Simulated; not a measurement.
Start from SiC in the zinc blende structure (space group F-43m, No. 216).

```xyz
2
Lattice="0.0000 2.1899 2.1899 2.1899 0.0000 2.1899 2.1899 2.1899 0.0000" Properties=species:S:1:pos:R:3 pbc="T T T"
C      3.2848     3.2848     3.2848
Si     0.0000     0.0000     0.0000
```

The other end (x = 1) is AlC in the zinc blende structure (space group F-43m, No. 216; a hypothetical phase, not in the database extracts checked): 12.62 Å³/atom, gap zero; this end may not be an ambient phase.

Computed with PBE, spin-orbit coupling left out.

Al replaces a fraction x of Si; each row is one arrangement (x, atoms in the cell, starting space group or random), fully relaxed.

One change was made to it. Results:

The mixing energy comes out as -0.02 eV/atom (to 0.01 eV only: unlike meshes or grids) (against an end that may be hypothetical); the band gap changes from 1.37 eV to zero; the shortest interatomic distance decreases by 0.025 Å, from 1.896 Å to 1.871 Å.

Problem. Which of these changes matches the shifts?
A) x(Al) = 0.75, 8 atoms, Amm2
B) x(Al) = 0.5, 4 atoms, P-4m2
C) x(Al) = 0.5, 8 atoms, Pmn2_1
D) x(Al) = 0.333, 6 atoms, Imm2

Solution. C, x(Al) = 0.5, 8 atoms, Pmn2_1. For comparison, the shortest interatomic distance in the other runs: x(Al) = 0.333, 6 atoms, Imm2 gives 1.883 Å; x(Al) = 0.5, 4 atoms, P-4m2 gives 1.884 Å; x(Al) = 0.75, 8 atoms, Amm2 gives 1.892 Å.

These are small ordered cells, not random alloys; other orderings at the same x differ. Whether these cells are dynamically stable was not tested. All final runs are without spin polarisation. An odd electron count without spin: AlC, AlSi2C3, AlSiC2 (in the 4-atom cell only; the 8-atom cell has an even count) and Al3SiC4.
